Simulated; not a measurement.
## The (0001) surface of hcp Ru in its 1x1 cell, outermost plane spacing 2.15 Å in the ideal cut

Calculation: PBE (plane waves to 420 eV, PAW).

Slab: 10 atoms, 19.3 Å thick at the start; k 16x16x1, smearing 0.1 eV, dipole-corrected; all atoms relaxed; symmetry of the start imposed; no spin, no spin-orbit, no U.

```json
{
  "surface energy (mean of both faces)": "2.64 J/m^2",
  "surface_energy_before_relaxation": "2.73 J/m²",
  "work_function_of_the_top_face": "4.98 eV",
  "energy_released_by_relaxation": "0.068 eV",
  "cost": "roughly 90 core-seconds"
}
```
